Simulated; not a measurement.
The parent structure is HfO2 (space group P4_2/nmc, No. 137; a = 3.567 Å, c = 5.166 Å).

It is then changed as follows: every O is replaced by Cl; the structure is relaxed again.

Levels (PAW): PBEsol (420 eV, spin-orbit coupling left out); r2SCAN (500 eV, without spin-orbit coupling).

The geometry is relaxed with PBEsol.

```
Property                           Result
--------------------------  -------------
PBEsol largest site moment        0.81 μB
PBEsol pressure                   0.0 GPa
PBEsol magnetic state       ferromagnetic
```

Task: Predict the largest site moment, pressure and magnetic state from r2SCAN.

Result: The largest site moment increases by 0.205 μB (0.81 μB → 1.01 μB); the pressure goes from zero to 5.8 GPa; the magnetic state stays ferromagnetic.

Other magnetic orders, which the real material may have, were not ruled out. Single points use the geometry relaxed with PBEsol. Their cutoffs differ, which shifts pressures a little. Stability against distortions was not tested. As relaxed here, HfCl2 is a hypothetical phase, not in the database extracts checked. HfCl2 (to Fm-3m) changed shape or symmetry markedly on relaxing and may have left the parent's structure type. This is not the structure that HfO2 has at room temperature and ambient pressure.
